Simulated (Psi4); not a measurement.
Psi4 1.11, HF/cc-pvdz: C[Si](C)(c1ccc(C=O)cc1)c1sc(F)cc1F, 30 atoms. The geometry is a generated start, not checked to be a minimum at this level.

| Item | Result |
|---|---|
| task | energy |
| method | scf |
| basis | cc-pvdz |
| scf_type | df (default) |
| guess | auto, which took SAD (default) |
| diis_max_vecs | 10 (default) |
| scf_initial_accelerator | adiis (default) |
| e_convergence | 1e-06 (default) |
| d_convergence | 1e-06 (default) |
| basis functions | 320 |

On 4 threads. Build: conda-forge: OpenMP (LLVM), MKL, Libint2. Each setting ran once; only counts and results are compared.

Values of memory tried: 8 GB, 4 GB, 2 GB, 1 GB, 0.5 GB, 0.3 GB.

### Question
What happens as the memory setting falls?

### Answer
It runs down to 0.3 GB, the lowest tried, with the same result. At 8 GB: SCF: fitted integrals in core. From 0.5 GB down: SCF: fitted integrals on disk.

```json
[
 {"memory": "8 GB", "path": "SCF: fitted integrals in core", "peak memory": "1.9 GiB"},
 {"memory": "4 GB", "path": "SCF: fitted integrals in core", "peak memory": "1.9 GiB"},
 {"memory": "2 GB", "path": "SCF: fitted integrals in core", "peak memory": "1.8 GiB"},
 {"memory": "1 GB", "path": "SCF: fitted integrals in core", "peak memory": "1.2 GiB"},
 {"memory": "0.5 GB", "path": "SCF: fitted integrals on disk", "peak memory": "0.79 GiB"},
 {"memory": "0.3 GB", "path": "SCF: fitted integrals on disk", "peak memory": "0.67 GiB"}
]
```

Peak memory is the kernel's count for the largest process, libraries included and scratch files not. The peak passes the setting at 1 GB, 0.5 GB, 0.3 GB: it is no hard cap.
